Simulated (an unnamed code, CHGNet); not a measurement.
**Si (diamond structure), cut as sphere centred on an atom, 29 atoms under the ending, 1.04 nm across, dimers on {100} faces where they fit, ended by OH**

The machine-learned potential CHGNet 0.3.0 relaxed the atoms in the cell cut from the PBE crystal; PBE (unnamed code, plane waves, PAW) relaxed them on. Spin-orbit coupling is left out.

How far does the machine-learned geometry lie from the PBE one?

The atoms moved by 0.749 Å root mean square and 1.791 Å at most. On the PBE geometry, where PBE's forces have fallen to 0.003 eV/Å root mean square, CHGNet's differ from them by 0.154 eV/Å.
